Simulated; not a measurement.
Starting structure for a constructed model of the (110) surface of bcc Nb, a layer of In in place of the third plane (bottom of the slab: a bare face, its two planes held).

```yaml
crystal:
  lattice:
    - [2.86732, 0.00000, 0.00000]
    - [-0.95577, 2.70334, 0.00000]
    - [0.00000, 0.00000, 27.50000]
  atoms:
    - { symbol: Nb, position: [0.50000, 0.50000, 0.29197] }
    - { symbol: Nb, position: [0.00000, 0.00000, 0.37710] }
    - { symbol: Nb, position: [0.50000, 0.50000, 0.46223] }
    - { symbol: In, position: [0.00000, 0.00000, 0.54257] }
    - { symbol: Nb, position: [0.50000, 0.50000, 0.62290] }
    - { symbol: Nb, position: [0.00000, 0.00000, 0.70803] }
```

The numbers are results of PBE (plane waves to 420 eV, PAW), not measurements.

Slab: 6 atoms, 11.4 Å thick at the start; k 14x14x1, smearing 0.1 eV, dipole-corrected; 2 atoms held, the rest relaxed; start symmetry kept, larger cells not searched; no spin, no spin-orbit, no U. Held atoms (counted from 1): 1, 2.

Question: Which atoms move most when this structure relaxes, how far, and what energy is gained?

Answer: the energy falls by 0.47 eV. In PBE it is, or lies within 0.01 eV a 1x1 cell of, the lowest of the 2 structures of its composition computed so far; larger cells were not tried. Moves over a fifth of the largest (Å, atoms counted from 1):

```csv
atom,Δx,Δy,Δz
Nb5,0.00,0.00,0.56
Nb6,0.00,0.00,0.44
In4,0.00,0.00,0.27
```

Path of the relaxation:

```csv
step,E − E_final (eV),largest force component (eV/Å)
1,0.468,2.088
2,0.134,0.499
3,0.042,0.164
4,0.002,0.041
5,0.000,0.004
```
